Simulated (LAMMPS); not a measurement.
Impacts of C atoms on a fresh (001) slab of Si (diamond structure) at 300 K, 7° from the normal (azimuth 22°), up to 40 at each energy; slab depth and time followed grow with the energy.

All values are model results, not measurements: classical MD, pair style tersoff/zbl, file SiC.tersoff.zbl; code LAMMPS.

```
energy (eV)  mean depth of stopped ions  reflected          sputter yield  vacant sites below 4 Å
-----------  --------------------------  ---------  ---------------------  ----------------------
20                          2.9 ± 0.5 Å    6 of 40            0 atoms/ion             0.07 ± 0.04
50                           (withheld)    9 of 40  0.03 ± 0.02 atoms/ion              (withheld)
100                          (withheld)    9 of 40  0.03 ± 0.02 atoms/ion               1.1 ± 0.1
200                            11 ± 1 Å    4 of 40  0.20 ± 0.07 atoms/ion               3.5 ± 0.2
300                            20 ± 2 Å    2 of 40    0.3 ± 0.1 atoms/ion              (withheld)
```

Q: Fill in the missing entries.

A: 
- 50, mean depth of stopped ions: 3.9 ± 0.8 Å
- 300, vacant sites below 4 Å: 5.2 ± 0.3
- 100, mean depth of stopped ions: 6 ± 1 Å
- 50, vacant sites below 4 Å: 0.20 ± 0.06

Caution: no electronic stopping, which lengthens ranges.

Caution: depths under zero lie above the old surface, the extra atoms can include the ion, and sites are counted after a short relaxation.

Caution: the (001) face starts bulk-cut, without dimer rows.

Caution (3 of the 5 rows): some ions came near the held bottom, so the tail is cut.
